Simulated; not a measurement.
Start of a relaxation of (Al,Rh)2O3 alloy cell AlRhO3 (corundum start), prepared with a machine-learned potential:

```yaml
crystal:
  lattice:
    - [5.01436, 0.00000, 0.00000]
    - [-2.50718, 4.34256, 0.00000]
    - [0.00000, 0.00000, 13.60557]
  atoms:
    - { symbol: Rh, position: [0.00000, 0.00000, 0.85065] }
    - { symbol: Al, position: [0.66667, 0.33333, 0.17808] }
    - { symbol: Rh, position: [0.33333, 0.66667, 0.52042] }
    - { symbol: Rh, position: [0.00000, 0.00000, 0.34009] }
    - { symbol: Al, position: [0.66667, 0.33333, 0.68919] }
    - { symbol: Al, position: [0.33333, 0.66667, 0.02360] }
    - { symbol: Al, position: [0.00000, 0.00000, 0.13956] }
    - { symbol: Rh, position: [0.66667, 0.33333, 0.48992] }
    - { symbol: Rh, position: [0.33333, 0.66667, 0.82338] }
    - { symbol: Al, position: [0.00000, 0.00000, 0.65285] }
    - { symbol: Al, position: [0.66667, 0.33333, 0.98269] }
    - { symbol: Rh, position: [0.33333, 0.66667, 0.30940] }
    - { symbol: O, position: [0.03174, 0.66661, 0.41514] }
    - { symbol: O, position: [0.70113, 0.01414, 0.74807] }
    - { symbol: O, position: [0.36009, 0.33337, 0.08108] }
    - { symbol: O, position: [0.63487, 0.96826, 0.41514] }
    - { symbol: O, position: [0.31301, 0.29887, 0.74807] }
    - { symbol: O, position: [0.97328, 0.63991, 0.08108] }
    - { symbol: O, position: [0.96391, 0.31564, 0.59402] }
    - { symbol: O, position: [0.62944, 0.65141, 0.92573] }
    - { symbol: O, position: [0.31335, 0.01862, 0.23602] }
    - { symbol: O, position: [0.68436, 0.64827, 0.59402] }
    - { symbol: O, position: [0.34859, 0.97803, 0.92573] }
    - { symbol: O, position: [0.98138, 0.29473, 0.23602] }
    - { symbol: O, position: [0.35173, 0.03609, 0.59402] }
    - { symbol: O, position: [0.02197, 0.37056, 0.92573] }
    - { symbol: O, position: [0.70527, 0.68665, 0.23602] }
    - { symbol: O, position: [0.33339, 0.36513, 0.41514] }
    - { symbol: O, position: [0.98586, 0.68699, 0.74807] }
    - { symbol: O, position: [0.66663, 0.02671, 0.08108] }
```

Calculation: PBE (plane waves to 420 eV, PAW). No spin–orbit coupling. Its k-point mesh 5×5×2, Fermi–Dirac width 0.01 eV.

Held fixed: nothing of the cell; free forces relaxed under 0.03 eV/Å.

Q: What does it relax into, and how much energy is released?

A: The energy falls by 0.141 eV, and the end has space group P3, which the start had and the run cannot lower.

```yaml
crystal:
  lattice:
    - [4.99713, 0.00000, 0.00000]
    - [-2.49856, 4.32764, 0.00000]
    - [0.00000, 0.00000, 13.67985]
  atoms:
    - { symbol: Rh, position: [0.00000, 0.00000, 0.84901] }
    - { symbol: Al, position: [0.66667, 0.33333, 0.17852] }
    - { symbol: Rh, position: [0.33333, 0.66667, 0.51664] }
    - { symbol: Rh, position: [0.00000, 0.00000, 0.34156] }
    - { symbol: Al, position: [0.66667, 0.33333, 0.68817] }
    - { symbol: Al, position: [0.33333, 0.66667, 0.02281] }
    - { symbol: Al, position: [0.00000, 0.00000, 0.14070] }
    - { symbol: Rh, position: [0.66667, 0.33333, 0.48839] }
    - { symbol: Rh, position: [0.33333, 0.66667, 0.82464] }
    - { symbol: Al, position: [0.00000, 0.00000, 0.65226] }
    - { symbol: Al, position: [0.66667, 0.33333, 0.98387] }
    - { symbol: Rh, position: [0.33333, 0.66667, 0.31328] }
    - { symbol: O, position: [0.03150, 0.66690, 0.41496] }
    - { symbol: O, position: [0.70174, 0.01081, 0.74748] }
    - { symbol: O, position: [0.36227, 0.33350, 0.08144] }
    - { symbol: O, position: [0.63541, 0.96850, 0.41496] }
    - { symbol: O, position: [0.30907, 0.29826, 0.74748] }
    - { symbol: O, position: [0.97124, 0.63773, 0.08144] }
    - { symbol: O, position: [0.96202, 0.31921, 0.59310] }
    - { symbol: O, position: [0.63030, 0.65452, 0.92594] }
    - { symbol: O, position: [0.30953, 0.01541, 0.23713] }
    - { symbol: O, position: [0.68079, 0.64281, 0.59310] }
    - { symbol: O, position: [0.34548, 0.97578, 0.92594] }
    - { symbol: O, position: [0.98459, 0.29412, 0.23713] }
    - { symbol: O, position: [0.35719, 0.03798, 0.59310] }
    - { symbol: O, position: [0.02422, 0.36970, 0.92594] }
    - { symbol: O, position: [0.70588, 0.69047, 0.23713] }
    - { symbol: O, position: [0.33310, 0.36459, 0.41496] }
    - { symbol: O, position: [0.98919, 0.69093, 0.74748] }
    - { symbol: O, position: [0.66650, 0.02876, 0.08144] }
```
